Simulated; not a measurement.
Consider this model of liquid or glassy (it is in mid-quench) silicon oxide (Si$_{24}$O$_{47}$). The frame is taken from the quench, at a set temperature of 2320 K (mean kinetic temperature of the ramp that ends there 2471 K), run with the CHGNet potential and a short-range wall. O atoms were pushed apart under 1.9 Å during the dynamics, to hinder bonds among them. The volume is set by the preparation, not predicted. It is a model cell: composition and starting density were chosen by hand, and all elements were melted together. Formal charges leave 2 electrons over. The stretch lasted under a few ps.

```yaml
crystal:
  lattice:
    - [10.17625, 0.00000, 0.00000]
    - [0.00000, 10.17625, 0.00000]
    - [0.00000, 0.00000, 10.17625]
  atoms:
    - { symbol: Si, position: [0.09234, 0.64736, 0.26524] }
    - { symbol: Si, position: [0.33579, 0.06152, 0.20140] }
    - { symbol: Si, position: [0.59541, 0.71419, 0.28724] }
    - { symbol: Si, position: [0.47062, 0.81348, 0.56488] }
    - { symbol: Si, position: [0.10125, 0.19857, 0.02673] }
    - { symbol: Si, position: [0.97984, 0.92362, 0.99861] }
    - { symbol: Si, position: [0.84762, 0.55291, 0.36798] }
    - { symbol: Si, position: [0.36821, 0.15675, 0.79745] }
    - { symbol: Si, position: [0.59498, 0.16572, 0.23809] }
    - { symbol: Si, position: [0.43649, 0.40016, 0.88360] }
    - { symbol: Si, position: [0.70160, 0.90963, 0.84848] }
    - { symbol: Si, position: [0.98238, 0.50194, 0.62958] }
    - { symbol: Si, position: [0.10076, 0.90800, 0.28081] }
    - { symbol: Si, position: [0.71592, 0.05559, 0.48557] }
    - { symbol: Si, position: [0.96291, 0.42732, 0.11563] }
    - { symbol: Si, position: [0.69830, 0.18405, 0.74001] }
    - { symbol: Si, position: [0.44428, 0.60832, 0.66070] }
    - { symbol: Si, position: [0.95245, 0.78844, 0.76188] }
    - { symbol: Si, position: [0.17875, 0.25148, 0.58206] }
    - { symbol: Si, position: [0.31880, 0.45018, 0.38843] }
    - { symbol: Si, position: [0.55179, 0.94821, 0.08070] }
    - { symbol: Si, position: [0.99255, 0.98707, 0.54578] }
    - { symbol: Si, position: [0.53808, 0.45114, 0.17894] }
    - { symbol: Si, position: [0.91512, 0.35355, 0.84658] }
    - { symbol: O, position: [0.56536, 0.60701, 0.18146] }
    - { symbol: O, position: [0.82642, 0.22029, 0.83441] }
    - { symbol: O, position: [0.88738, 0.45547, 0.97506] }
    - { symbol: O, position: [0.19306, 0.55677, 0.35172] }
    - { symbol: O, position: [0.08272, 0.03763, 0.96077] }
    - { symbol: O, position: [0.06251, 0.55340, 0.12464] }
    - { symbol: O, position: [0.58588, 0.67859, 0.64546] }
    - { symbol: O, position: [0.81419, 0.94414, 0.96321] }
    - { symbol: O, position: [0.06541, 0.28405, 0.90260] }
    - { symbol: O, position: [0.89478, 0.47200, 0.49942] }
    - { symbol: O, position: [0.88115, 0.44766, 0.73393] }
    - { symbol: O, position: [0.43050, 0.18034, 0.28447] }
    - { symbol: O, position: [0.35021, 0.74744, 0.65482] }
    - { symbol: O, position: [0.38516, 0.48644, 0.55665] }
    - { symbol: O, position: [0.01741, 0.66468, 0.66879] }
    - { symbol: O, position: [0.56715, 0.29157, 0.78685] }
    - { symbol: O, position: [0.69982, 0.07129, 0.34259] }
    - { symbol: O, position: [0.50513, 0.76581, 0.39705] }
    - { symbol: O, position: [0.96231, 0.66250, 0.35905] }
    - { symbol: O, position: [0.29116, 0.15847, 0.65124] }
    - { symbol: O, position: [0.47962, 0.44106, 0.04079] }
    - { symbol: O, position: [0.02495, 0.26134, 0.15435] }
    - { symbol: O, position: [0.44056, 0.51852, 0.78563] }
    - { symbol: O, position: [0.03919, 0.90960, 0.67439] }
    - { symbol: O, position: [0.19693, 0.78251, 0.27386] }
    - { symbol: O, position: [0.63325, 0.09111, 0.11308] }
    - { symbol: O, position: [0.82960, 0.00564, 0.57571] }
    - { symbol: O, position: [0.25807, 0.30950, 0.43019] }
    - { symbol: O, position: [0.41249, 0.45049, 0.26590] }
    - { symbol: O, position: [0.25533, 0.16569, 0.09969] }
    - { symbol: O, position: [0.39984, 0.96401, 0.09951] }
    - { symbol: O, position: [0.99126, 0.90560, 0.40156] }
    - { symbol: O, position: [0.54264, 0.95944, 0.57277] }
    - { symbol: O, position: [0.00671, 0.79730, 0.90864] }
    - { symbol: O, position: [0.08914, 0.36522, 0.66354] }
    - { symbol: O, position: [0.64488, 0.33131, 0.22100] }
    - { symbol: O, position: [0.62950, 0.04844, 0.80611] }
    - { symbol: O, position: [0.85321, 0.43541, 0.26213] }
    - { symbol: O, position: [0.70928, 0.63505, 0.36008] }
    - { symbol: O, position: [0.80887, 0.83849, 0.73067] }
    - { symbol: O, position: [0.00734, 0.89312, 0.14642] }
    - { symbol: O, position: [0.32711, 0.29273, 0.87415] }
    - { symbol: O, position: [0.61596, 0.84381, 0.19898] }
    - { symbol: O, position: [0.06342, 0.13282, 0.54396] }
    - { symbol: O, position: [0.20381, 0.02531, 0.28205] }
    - { symbol: O, position: [0.58247, 0.85233, 0.95551] }
    - { symbol: O, position: [0.69864, 0.20576, 0.56764] }
```

These are PBE, scalar-relativistic without spin-orbit coupling (plane waves to 420 eV, PAW) values and carry that method's errors. Sampling: the zone centre alone; Fermi-Dirac width 0.1 eV; no spin polarisation.

Question: What static pressure (without the ions' kinetic part) does the frame have on this sampling and cutoff?

Answer: -15.2 kbar

Question: Predict the force on each atom.

Answer: 
| atom | Fx | Fy | Fz |
|---|---|---|---|
| Si1 | 2.70 | -2.07 | 0.70 |
| Si2 | -3.47 | 6.27 | -0.44 |
| Si3 | 1.41 | 1.16 | -1.12 |
| Si4 | 4.98 | 0.38 | -1.98 |
| Si5 | 3.50 | -4.25 | 1.86 |
| Si6 | -2.49 | 1.40 | -1.64 |
| Si7 | -0.92 | -0.17 | 0.06 |
| Si8 | 0.88 | -2.49 | -0.56 |
| Si9 | -0.07 | 4.52 | 3.93 |
| Si10 | 5.01 | -0.85 | 1.25 |
| Si11 | 1.43 | 0.05 | 1.53 |
| Si12 | 1.12 | 0.55 | -0.62 |
| Si13 | -1.76 | 0.14 | -0.44 |
| Si14 | -3.17 | 1.90 | 8.26 |
| Si15 | -1.69 | -1.36 | 3.67 |
| Si16 | -3.84 | 2.59 | 0.12 |
| Si17 | -0.82 | -2.57 | -2.27 |
| Si18 | 4.01 | 0.48 | -3.78 |
| Si19 | -0.30 | -0.63 | -2.99 |
| Si20 | -2.02 | 1.88 | 3.89 |
| Si21 | 4.88 | -3.54 | 1.35 |
| Si22 | 0.03 | 0.77 | 0.17 |
| Si23 | 2.35 | -0.16 | 1.35 |
| Si24 | 1.83 | -2.55 | 4.33 |
| O25 | 0.00 | -1.31 | -1.80 |
| O26 | -0.38 | -0.06 | -1.03 |
| O27 | 0.10 | -1.71 | 0.57 |
| O28 | 1.48 | -1.99 | 0.78 |
| O29 | -0.68 | 2.49 | 0.73 |
| O30 | 0.42 | 1.34 | 1.69 |
| O31 | -1.61 | 1.75 | -1.33 |
| O32 | 1.75 | 0.23 | 0.41 |
| O33 | -1.78 | 2.13 | -1.83 |
| O34 | 0.31 | 0.86 | 0.32 |
| O35 | -1.78 | 1.47 | -0.14 |
| O36 | 2.32 | -3.72 | -1.60 |
| O37 | 0.47 | 0.41 | -1.35 |
| O38 | -0.17 | 1.73 | -2.42 |
| O39 | -1.14 | -2.53 | 0.37 |
| O40 | -0.10 | -0.22 | 0.66 |
| O41 | -1.90 | 1.97 | -6.14 |
| O42 | -4.09 | 1.29 | 5.01 |
| O43 | 1.11 | 0.82 | -1.78 |
| O44 | -0.45 | 1.49 | 0.31 |
| O45 | -1.78 | -1.98 | -7.35 |
| O46 | -1.54 | 3.03 | -1.32 |
| O47 | -0.71 | 0.45 | 2.58 |
| O48 | -0.31 | -1.16 | 0.82 |
| O49 | -2.19 | -2.19 | -0.82 |
| O50 | -1.07 | -2.71 | -3.91 |
| O51 | 2.21 | -0.85 | -1.18 |
| O52 | -2.15 | -1.22 | 2.48 |
| O53 | -2.03 | -0.81 | 2.44 |
| O54 | -1.36 | 0.90 | -1.46 |
| O55 | -0.84 | -1.05 | 0.22 |
| O56 | 1.34 | 1.79 | 0.65 |
| O57 | 0.29 | -0.76 | -0.96 |
| O58 | 0.64 | -1.81 | -0.31 |
| O59 | 0.74 | 1.52 | -1.99 |
| O60 | -2.14 | -1.99 | 0.01 |
| O61 | 2.06 | -0.24 | -1.25 |
| O62 | 2.58 | 0.34 | -3.70 |
| O63 | 2.98 | -0.95 | 1.90 |
| O64 | -4.25 | -0.52 | 2.47 |
| O65 | 0.18 | -0.48 | 3.10 |
| O66 | -1.67 | 1.14 | 0.38 |
| O67 | -0.19 | 2.40 | -1.32 |
| O68 | 0.43 | 0.53 | -0.37 |
| O69 | 0.67 | -0.06 | 1.43 |
| O70 | 0.94 | 0.83 | -2.52 |
| O71 | -0.32 | -2.03 | 1.89 |
(forces in eV/Å)
